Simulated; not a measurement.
# What strain tensor (xx, yy, zz, yz, xz, xy) = (−0.26, −0.04, +0.65, +0.46, −0.06, +1.08) % does to HgTe

Base system: HgTe in the zinc blende structure (space group F-43m, No. 216; a = 6.573 Å). Axes: x, y, z lie along the cube axes.

The change: the symmetric strain tensor [-0.0026 0.0108 -0.0006; 0.0108 -0.0004 0.0046; -0.0006 0.0046 0.0065], atoms relaxed at fixed cell.

Method: plane-wave PAW DFT at the r2SCAN level (unnamed code 500 eV), scalar-relativistic without spin-orbit coupling. Γ-centred 9×9×9 mesh, Fermi–Dirac width 0.05 eV.

| quantity | base | changed | shift |
|---|---|---|---|
| volume per atom | 35.50 Å³ | 35.62 Å³ | +0.12 Å³ |
| space group | F-43m (No. 216) | P1 (No. 1) | – |
| shortest interatomic distance | 2.846 Å | 2.845 Å | -0.001 Å |
| energy relative to the base (free energy F) | 0 meV/atom | +1.4 meV/atom | +1.4 meV/atom |
| band gap | zero | zero | – |
| valley order (the lowest conduction-band minima on the path, energy above the VBM, named in the base's zone) | – | Γ 0.03 eV; L along [1-11] 0.80 eV; L along [1-1-1] 0.88 eV; L along [11-1] 0.98 eV | – |
| largest internal atomic displacement | – | 0.016 Å | – |
| stress (xx, yy, zz, yz, xz, xy; compression positive) (rough) | – | (-0.1, -0.1, -0.2, -0.2, 0.0, -0.4) GPa | – |

Cost of the whole job for the changed cell (relaxation, final SCF and bands): around 7 core-minutes (rough).

Without a gap, meshes like the base's 9×9×9 leave anisotropic stresses uncertain by several tenths of a GPa, and small strain energies with them. With Hg and Te present, leaving out spin-orbit coupling can change the band edges. No phonon test of stability was made. All final runs are without spin polarisation. Gaps under 0.05 eV, about the width of the smearing, are given as zero. The zero gap of unstrained HgTe is a real property of the material: it is a semimetal with inverted bands, whose band edges touch at Γ by symmetry.
